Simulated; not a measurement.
**How far PBE and r2SCAN part for CsBr, 6 layers**

Take CsBr in the CsCl type structure (space group Pm-3m, No. 221; a = 4.389 Å) as the base. Axes: x, y, z lie along the cube axes.

(Cell as relaxed with PBE.)

Levels (PAW): PBE (420 eV, without spin-orbit coupling); r2SCAN (500 eV, no spin-orbit coupling).

Each level relaxes its own structure.

| base | PBE | r2SCAN |
|---|---|---|
| volume per atom | 42.27 Å³ | 40.41 Å³ |
| lattice parameter a | 4.389 Å | 4.323 Å |
| band gap | 4.26 eV | 5.19 eV |

One thing is altered: a free-standing slab of 6 layers (12 atoms, 2 a layer) is cut normal to [110], with 15 Å of vacuum and the in-plane cell held at bulk.

```csv
quantity,PBE,r2SCAN
excess energy per area of both faces (slab less bulk energy over the cell's area: twice a surface energy),0.25 J/m²,___
band gap,3.83 eV,___
gap character,direct at Γ,___
"valence-band top at Γ (three highest levels, from the VBM)","0.00, 0.00, -0.31 eV",___
```

Q: What does r2SCAN give?

A: 
- excess energy per area of both faces (slab less bulk energy over the cell's area: twice a surface energy), r2SCAN: 0.34 J/m²
- band gap, r2SCAN: 4.69 eV
- gap character, r2SCAN: direct at Γ
- valence-band top at Γ (three highest levels, from the VBM), r2SCAN: 0.00, 0.00, -0.32 eV

PBE's excess energy per area of both faces lies 0.085 J/m² below r2SCAN's; PBE's band gap lies 0.86 eV below r2SCAN's; the two agree on the gap character. Neither level is exact; r2SCAN is the comparison here, not a measurement.

Slab and bulk use different k-meshes, which limits the precision of the excess energy. No phonon test of stability was made. k-point labels follow each cell's own Brillouin zone.
